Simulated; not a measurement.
Run on CsPbI3 (Pm-3m, 5 atoms in the cell): dielectric-response calculation.

Level of theory: PBE (plane waves, PAW).

```
CsPbI3
1.0
    6.25855     0.00000     0.00000
    0.00000     6.25855     0.00000
    0.00000     0.00000     6.25855
Cs Pb I
1 1 3
Direct
  0.00000   0.00000   0.00000
  0.50000   0.50000   0.50000
  0.50000   0.00000   0.50000
  0.00000   0.50000   0.50000
  0.50000   0.50000   0.00000
```

Reference input (self-consistent single point, DFT, PBE, plane waves, default PAW files): basis.ecutwfc = 420 eV; kpoints.mp_grid.grid = 4 4 4; hamiltonian.xc = pbe; hamiltonian.pseudopotentials = {kind: paw} (the program's default PAW files); scf.occupations.method = fermi_dirac; scf.occupations.width = 0.01 eV. This run's input differs from it in these lines:

Input:
```diff
@@ -12,3 +12,3 @@
 basis:
-  ecutwfc: 420.0 eV
+  ecutwfc: 250.0 eV
 kpoints:
@@ -19,7 +19,4 @@
 scf:
-  occupations: { method: fermi_dirac, width: 0.01 eV }
-output:
-  forces: true
-  eigenvalues: true
-  stress: true
+  occupations: { method: fixed }
+dielectric: {}
```

The program printed (abridged):

```
SCF iter   1: F=—  HF=-40117.409415 eV  |F-HF|=—  |Δ(HF+E_count)|=         —  Δρ=8.21e-3  dr2=6.37e-2  ethr=1.77e-3  ⟨swp⟩=5.3  Hψ=2761  notcnv=0  defer=81
all-band conjugate gradients solve this SCF's bands
preconditioner: auto → Resta (q_TF=auto, 2.235 Å⁻¹)
SCF iter   2: F=—  HF=-40117.363827 eV  |F-HF|=—  |Δ(HF+E_count)|=   4.56e-2  Δρ=3.37e-3  dr2=8.77e-3  ethr=8.61e-5  ⟨swp⟩=2.1  Hψ=1665  notcnv=0  defer=102
   [... lines left out ...]
SCF iter   5: F=—  HF=-40117.362704 eV  |F-HF|=—  |Δ(HF+E_count)|=   5.56e-6  Δρ=1.87e-5  dr2=1.42e-6  ethr=1.51e-8  ⟨swp⟩=3.0  Hψ=1550  notcnv=0  defer=92
SCF iter   6: F=—  HF=-40117.362703 eV  |F-HF|=—  |Δ(HF+E_count)|=   1.46e-6  Δρ=3.98e-6  dr2=6.79e-8  ethr=1.92e-9  ⟨swp⟩=2.0  Hψ=1064  notcnv=0  defer=80
SCF iter   7: F=—  HF=-40117.362703 eV  |F-HF|=—  |Δ(HF+E_count)|=   9.01e-8  Δρ=6.99e-7  dr2=2.22e-9  ethr=9.17e-11  ⟨swp⟩=2.0  Hψ=1062  notcnv=0  defer=80
SCF iter   8: F=-40117.362703 eV  HF=-40117.362703 eV  |F-HF|=8.00e-11  |Δ(HF+E_count)|=   2.98e-9  Δρ=1.36e-7  dr2=8.87e-11  ethr=1.00e-12  ⟨swp⟩=12.6  Hψ=4157  notcnv=0
SCF 1 converged in 8 iterations: F = -40117.362703 eV  dr2 = 8.87e-11
DFPT response loops at Γ: preconditioner auto → none (the input reference at scf.mixing.eps_inf says where Resta's filter doesn't serve); β = 0.50 …
── the response to a field inside a basis, on 8×8×8 k-points: an SCF that follows is theirs, and a resumed run solves both again ──
Crystal: 5 atoms, lattice volume = 245.144 Å³
Bands: 38, of which v1, the nominal top of the filled ones, is band 37 counted from 1 (36 counted from 0)
k-points: 20
Initial density: handed on by an earlier stage of this run
Initial wavefunctions: pseudopotential atomic-orbital guess (no wavefunctions were taken with the density)
Eigensolver: Dense (20 Hₖ)
   [... lines left out ...]
WARN: field response: inside a basis, on 8×8×8 points, no mesh in reach settles it …
Free energy (F): -40117.362703 eV
Fermi energy:    4.467321 eV
   [... lines left out ...]
    site 4:
        -0.77726    0.00000    0.00000
        -0.00000   -0.77726    0.00000
         0.00000   -0.00000   -4.55770
  Z* charge neutrality: 6.611e-2 e pre-enforcement
  solved inside a basis spanned on kpoints, on 8×8×8 k-points transformed towards the longest dipole, which do not settle them …
```

The run's two SCFs took 14 iterations in all, 8 of them in the first. 

Summary of the result:
Free energy E − TS (on the zero of these files): -40117.3627 eV
Top of the valence band (on the code's own zero): 4.47 eV
Gap on the k-point mesh: 1.31 eV
ε∞ on 8×8×8 k-points, not converged with the mesh (estimated error 0.12; xx, yy, zz): 5.95, 5.95, 5.95
Born charges on the same 8×8×8 k-points, not converged either (estimated error 0.4 e; mean of the diagonal, e): Cs 1.37, Pb 4.75, I -2.04, I -2.04, I -2.04

The starting cell has typed, rounded lattice constants, without a prior relaxation at this level. Its lattice was rescaled by up to half a per cent. Spin-orbit coupling is off. The cutoff lies below the one recommended for these files.

Cost on one core of a shared machine: roughly 80 s.
